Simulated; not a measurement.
A geometry from early in the relaxation of N on the 1x1 (111) surface of fcc Ni, ferromagnetic, one in a 2x1 cell, started at the site 'top Ni'.

```xyz
9
Lattice="4.9771 0.0000 0.0000 -1.2443 2.1552 0.0000 0.0000 0.0000 25.5000" Properties=species:S:1:pos:R:3 pbc="T T T"
Ni     0.0000     1.4368     9.7295
Ni     2.4886     1.4368     9.7295
Ni     1.2443     0.7184    11.7361
Ni     3.7329     0.7184    11.7361
Ni    -0.0040    -0.0023    13.7776
Ni     2.4850    -0.0020    13.7830
Ni     0.0075     1.4411    15.8920
Ni     2.4963     1.4412    15.8153
N     -0.0010     1.4362    17.4279
```

Model: 9-atom slab, 6.0 Å thick at the start under the adsorbate (thin: gaps and levels are the slab's own), 7x14x1 mesh, Fermi-Dirac 0.1 eV, dipole correction, one frame; symmetry of the start imposed; spin-polarised, no spin-orbit, no U, no dispersion correction.

Which of the free atoms feel forces over three tenths of the largest in PBE, and what are they? Held atoms (counted from 1): 1, 2, 3, 4.



```tsv
atom	Fx (eV/Å)	Fy	Fz
Ni7	0.10	0.06	-3.22
N9	-0.06	-0.04	3.19
```
